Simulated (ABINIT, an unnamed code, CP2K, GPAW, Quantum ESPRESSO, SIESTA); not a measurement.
Code comparison for CsBr (Pm-3m, 2 atoms in the cell)

Relaxation of cell and atoms.

```xyz
2
Lattice="4.3382 0.0000 0.0000 0.0000 4.3382 0.0000 0.0000 0.0000 4.3382" Properties=species:S:1:pos:R:3 pbc="T T T"
Cs     0.0000     0.0000     0.0000
Br     2.1691     2.1691     2.1691
```

Shared settings, as the unnamed code writes them: kpoints.mp_grid.grid = 6 6 6; scf.occupations.method = fixed. Potentials and cutoffs stand in the table.

```csv
code,model,final volume (Å³/atom),gap on the mesh (eV),cutoff
ABINIT,"PBE, PAW (JTH v2.0 PBE PAW)",42.63,4.212,21 Ha
CP2K,"PBE, GPW, DZVP-MOLOPT-SR-GTH basis, GTH-PBE potentials (GTH_POTENTIALS)",42.43,4.296,grid 500 Ry
GPAW,"PBE, GPAW PAW datasets PBE (gpaw-data 1.0.1)",42.32,4.251,550 eV
unnamed code,"PBE, PAW files",42.23,4.259,420 eV
SIESTA,"GGA PBE, numerical atomic orbitals DZP, PseudoDojo PBE standard norm-conserving potentials (rewritten from UPF to PSML)",42.34,4.052,grid 400 Ry
Quantum ESPRESSO,"PBE, PseudoDojo standard norm-conserving (PBE) pseudopotentials",42.19,4.261,50 Ry
```

Gaps are read on the mesh.

The spread over the programs that give each value: final volume within 0.44 Å³/atom; gap on the mesh within 0.244 eV.

CP2K and SIESTA use small atom-centred bases, whose incompleteness enters pressures, forces and empty levels differently from a plane-wave cutoff. The programs treat the finite-basis stress differently while the cell relaxes: the unnamed code adds an estimate of it, ABINIT smooths its cutoff (ecutsm).

The starting cell comes from a database of computed structures (which also holds hypothetical and non-ambient phases and stackings), without a prior relaxation at this level. Its lattice was rescaled by a random factor within 2.5 % of one.

Keys are those of the unnamed code.
